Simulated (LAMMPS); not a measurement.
Surface tension of liquid Al over temperature.

Level of theory: classical MD, pair style eam/alloy, file AlCu.eam.alloy; code LAMMPS.

| T (K) | surface tension | excess energy |
|---|---|---|
| 930 | 0.312 ± 0.009 N/m | 0.50 J/m² |
| 1070 | 0.27 ± 0.01 N/m | 0.51 J/m² |
| 1260 | 0.251 ± 0.005 N/m | 0.54 J/m² |

Errors shown are sampling errors alone.
